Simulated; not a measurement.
Enthalpy of formation of L1₂ (Cu3Au-type) ScPt3 at several levels of theory

No measured value is used here.

| level (code) | value (eV/atom) |
|---|---|
| LDA | -1.100 |
| PBE | -1.043 |
| PBEsol | -1.064 |
| r²SCAN | -1.128 |

Density-functional levels without +SOC have no spin–orbit coupling, which shifts binding energies of heavy elements. Each level is taken at its own relaxed cell. The program's density-functional and Hartree–Fock values are scalar-relativistic unless marked +SOC, with PAW data made under PBE.

The program is an electronic-structure code.
